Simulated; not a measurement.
# beta Ga2O3: the defect S on the O site (S_O)

Computed with PBE, PAW (plane waves to 420 eV). The supercell holds 120 host sites (1×3×2 repeats of a cell of 20 atoms), with a 2×2×2 shifted k-point sampling for the final energies. Site at the start: the O(3) site. Finite-size correction: monopole term and site-potential alignment. Dielectric constants: PBE linear response of the host. Host gap at this level: 2.01 eV. These values are not converged in cell size to better than tenths of an eV. The semilocal functional narrows the gap, so deep levels can fall outside it. Spin–orbit coupling is left out. Each state is the lowest found from its start.

Formation energies E_f are given with the Fermi level at the valence-band maximum. Chemical conditions: Ga-rich (Δμ(O) = -3.04 eV, Δμ(S) = -1.33 eV, bounded by GaS (P6_3/mmc); only phases computed here count, gases as isolated molecules at 0 K). Reference phases: O: O2 molecule in a box, S: S8 molecule in a box.

Charges with a result: +1, 0, −1. Others weren't obtained, and one of them could lie lower, also by skipping a charge.

```
charge         moment (μB)  point group  largest move off a lattice site (Å)  image correction with alignment (eV)  E_f, Ga-rich (eV)
------  ------------------  -----------  -----------------------------------  ------------------------------------  -----------------
+1                     1.0           Cs                                 0.67                                  0.22               1.80
0       not spin-polarised           Cs                                 0.49                                  0.00               1.90
−1*               quenched           Cs                                 0.49                                     –                  –
```

* At this level the carrier isn't localised at the defect: at charge −1 electrons occupy the conduction band. Such a state is shallow or no state of the defect, and this cell gives it no level.

Point groups are those of the whole cell at tolerances of 0.03 and 0.1 Å ("near" where only the looser one holds); none is given for unsettled states.

Starting moments that weren't kept: charge −1 began with 1 μB and ended with 0.0.

Not the lowest form: the same atoms on another site or from another start ended lower, by 0.66 eV at charge +1; by 0.58 eV at charge 0. The levels below are those of this configuration alone.

Transition levels above the valence-band maximum: ε(+1/0) = 0.10 eV.

Flagged in the runs: a host whose relaxation on this sampling wasn't shown to rest.
